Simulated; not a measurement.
# A computed series for Ti: pressure series

The parent structure is Ti in the hcp (Mg type) structure (space group P6_3/mmc, No. 194; a = 2.939 Å, c = 4.650 Å).

Cell and atoms are relaxed at each pressure.

Level of theory: PBE, PAW, 420 eV (spin-orbit coupling left out).

Notes on the quantities. enthalpy: H = E + PV relative to the base's energy.

```json
[
 {"change": "base", "lattice parameter a": "5.554 bohr", "enthalpy": "–"},
 {"change": "pressure −2 GPa", "lattice parameter a": "5.589 bohr", "enthalpy": "-0.22 eV/atom"},
 {"change": "pressure −1 GPa", "lattice parameter a": "5.572 bohr", "enthalpy": "-0.11 eV/atom"},
 {"change": "pressure 3 GPa", "lattice parameter a": "5.505 bohr", "enthalpy": "+0.32 eV/atom"},
 {"change": "pressure 7 GPa", "lattice parameter a": "5.447 bohr", "enthalpy": "+0.74 eV/atom"},
 {"change": "pressure 15 GPa", "lattice parameter a": "5.348 bohr", "enthalpy": "+1.54 eV/atom"},
 {"change": "pressure 30 GPa", "lattice parameter a": "5.198 bohr", "enthalpy": "+2.93 eV/atom"},
 {"change": "pressure 50 GPa", "lattice parameter a": "5.038 bohr", "enthalpy": "+4.65 eV/atom"},
 {"change": "pressure 75 GPa", "lattice parameter a": "4.856 bohr", "enthalpy": "+6.61 eV/atom"},
 {"change": "pressure 100 GPa", "lattice parameter a": "4.633 bohr", "enthalpy": "+8.41 eV/atom"}
]
```

Load acts through the strain it causes; cell and atoms are relaxed under it. Whether these cells are dynamically stable was not tested. All cells stay hcp, and no other phases were tried: real Ti turns to the omega phase and then to others under pressure, so the high-pressure rows describe a hypothetical hcp Ti. All final runs are without spin polarisation.
